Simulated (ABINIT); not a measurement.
ABINIT run on Al2Pd (Fm-3m, 3 atoms in the cell): self-consistent single point.

Computed with LDA (PW92), PAW (JTH v2.0 LDA PAW) (plane waves; ABINIT 10.0.3).

```
CELL_PARAMETERS angstrom
      0.00000     2.94954     2.94954
      2.94954     0.00000     2.94954
      2.94954     2.94954     0.00000
ATOMIC_POSITIONS crystal
  Al 0.25000 0.25000 0.25000
  Al 0.75000 0.75000 0.75000
  Pd 0.00000 0.00000 0.00000
```

Reference input (self-consistent single point, DFT, PBEsol, plane waves, PAW (JTH v2.0 PBE PAW, files made for PBE)): pseudos = [Al.GGA_PBE-JTH.xml, Pd.GGA_PBE-JTH.xml]; ecut = 24 Ha; pawecutdg = 48 Ha; pawxcdev = 0; ixc = -116133; occopt = 7; tsmear = 0.136 eV; ngkpt = 7 7 7; nshiftk = 1; shiftk = 0 0 0; potentials = JTH v2.0 PBE PAW; nband = 17. This run's input differs from it in these lines:

```diff
@@ -1,4 +1,4 @@
-# Al2Pd, JTH v2.0 PBE PAW
+# Al2Pd, JTH v2.0 LDA PAW
 pp_dirpath "./"
-pseudos "Al.GGA_PBE-JTH.xml, Pd.GGA_PBE-JTH.xml"
+pseudos "Al.LDA_PW-JTH.xml, Pd.LDA_PW-JTH.xml"
 acell 7.8825624266 7.8825624266 7.8825624266
@@ -20,3 +20,3 @@
 pawxcdev 0
-ixc -116133
+ixc 7
 occopt 7
```

Its files differ too (potentials: JTH v2.0 PBE PAW → JTH v2.0 LDA PAW).

The program printed (abridged):

```
--- !BeginCycle
solver: {iscf: 17, nstep: 60, nline: 4, wfoptalg: 10, }
tolerances: {tolvrs: 1.00E-11, }
...

     iter   Etot(hartree)      deltaE(h)  residm     nres2
 ETOT  1  -127.21791950299    -1.272E+02 5.860E+01 9.958E+01
 ETOT  2  -133.69438285914    -6.476E+00 3.830E-02 8.822E+01
 ETOT  3  -133.41318712998     2.812E-01 8.102E-02 1.250E+01
 ETOT  4  -133.42906325271    -1.588E-02 3.220E-02 7.262E+00
 ETOT  5  -133.41326341401     1.580E-02 4.483E-03 2.016E+00
   [... 18 lines left out ...]
 ETOT 24  -133.40880923363     1.421E-13 4.056E-06 4.474E-11
 ETOT 25  -133.40880923363     9.379E-13 5.367E-06 1.977E-11
 ETOT 26  -133.40880923363    -2.530E-12 3.540E-06 1.939E-11
 ETOT 27  -133.40880923363    -6.821E-13 4.724E-06 3.502E-12
 At SCF step   27       nres2   =  3.50E-12 < tolvrs=  1.00E-11 =>converged.

 Cartesian components of stress tensor (hartree/bohr^3)
  sigma(1 1)=  1.20581816E-04  sigma(3 2)=  0.00000000E+00
  sigma(2 2)=  1.20581816E-04  sigma(3 1)=  0.00000000E+00
  sigma(3 3)=  1.20581816E-04  sigma(2 1)=  0.00000000E+00

 ----iterations are completed or convergence reached----

 reduced coordinates (array xred) for    3 atoms
       0.250000000000      0.250000000000      0.250000000000
       0.750000000000      0.750000000000      0.750000000000
       0.000000000000      0.000000000000      0.000000000000
 cartesian forces (eV/Angstrom) at end:
    1     -0.00000000000000    -0.00000000000000    -0.00000000000000
    2     -0.00000000000000    -0.00000000000000    -0.00000000000000
   [... lines left out ...]
 Fermi (or HOMO) energy (eV) =   8.66181   Average Vxc (eV)= -10.34016
   [... lines left out ...]
'-kT*entropy'       : -8.65261917686763E-04
total_energy        : -1.33408807736265E+02
total_energy_eV     : -3.63023827761644E+03
...

-Cartesian components of stress tensor (GPa)         [Pressure= -3.5476E+00 GPa]
- sigma(1 1)=  3.54763892E+00  sigma(3 2)=  0.00000000E+00
- sigma(2 2)=  3.54763892E+00  sigma(3 1)=  0.00000000E+00
- sigma(3 3)=  3.54763892E+00  sigma(2 1)=  0.00000000E+00

 Calculation completed.
```

The run converged in 27 iterations. Against the reference run the pressure goes from -0.31 to -3.55 GPa.

The starting cell comes from a database of computed structures (which also holds hypothetical and non-ambient phases and stackings), without a prior relaxation at this level. Spin polarisation is off. With a pressure of about -4 GPa the cell is away from its equilibrium volume at this level.

Cost on one core of a shared machine: roughly 70 s.
